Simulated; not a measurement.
A calculation on antifluorite Li2O returned lattice constant a 4.582 Å, bulk modulus 86.6 GPa, cohesive energy 3.90 eV/atom, elastic constant C11 219 GPa, elastic constant C44 61.4 GPa, Voigt–Reuss–Hill shear modulus 74.5 GPa.

For reference: lattice constant a 4.573 Å (measured, low temperature, a(T) extrapolated to 0 K; zero-point expansion not removed; as tabulated in Shukla et al. (1998), arXiv:cond-mat/9803380); bulk modulus 89 GPa (measured, low temperature, extrapolated to 0 K; zero-point effect not removed; as tabulated in Shukla et al. (1998), arXiv:cond-mat/9803380); cohesive energy 4.06 ± 0.03 eV/atom (worked out here from tabulated enthalpies at 298 K, copied from a table, unchecked, brought to a static lattice with a Debye model, atoms in their spin–orbit ground levels; inputs from the CRC Handbook).

Q: Which level of theory produced these numbers?
A. Hartree–Fock
B. LDA
C. B3LYP (VWN-RPA form)
D. r²SCAN0

A: C, B3LYP (VWN-RPA form)

The others give: Hartree–Fock 4.557 Å, 95.1 GPa, 2.67 eV/atom, 238 GPa, 69.1 GPa, 82.3 GPa; LDA 4.493 Å, 94.0 GPa, 4.57 eV/atom, 230 GPa, 67.6 GPa, 79.7 GPa; r²SCAN0 4.538 Å, 93.0 GPa, 3.87 eV/atom, 230 GPa, 67.9 GPa, 80.2 GPa.

Unless a cell is named, each level is at its own relaxed cell (B3LYP (VWN-RPA form) 8.02, Hartree–Fock 7.89, LDA 7.56, r²SCAN0 7.79 Å³/atom).

The program's density-functional and Hartree–Fock values are scalar-relativistic unless marked +SOC, with PAW data made under PBE.
